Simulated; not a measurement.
# H on the 1x1 (100) surface of rock-salt MgO (cut with top plane Mg + O), one in a 2x2 cell, started at the site 'top O'

Calculation: r2SCAN, at the PBE geometry and the start's symmetry (plane waves to 500 eV, PAW).

Model: 33-atom slab, 6.4 Å thick at the start under the adsorbate (thin: gaps and levels are the slab's own), 3x3x1 mesh, Fermi-Dirac 0.01 eV, dipole correction, single point; on the structure that PBE left under its start's symmetry; spin-polarised, ending with about 0.3 μB a cell, a value that depends on the mesh; orders that need a larger cell were not tried, no spin-orbit, no U, no dispersion correction. The slab shows no gap on its mesh. The program's check for a lower electronic state was not made.

adsorption energy against ½ H2(g) at the same level: 2.07 eV
change of the step from the bottom to the top vacuum level, against the clean slab: 1.35 eV
height of the binding atom over the mean of the host atoms within 0.3 Å of the top one: 1.220 Å
nearest host atoms of the binding atom: O at 1.00 Å, Mg at 2.54 Å, Mg at 2.54 Å

A negative adsorption energy means that the adsorbate is more stable on the surface than in its reference.
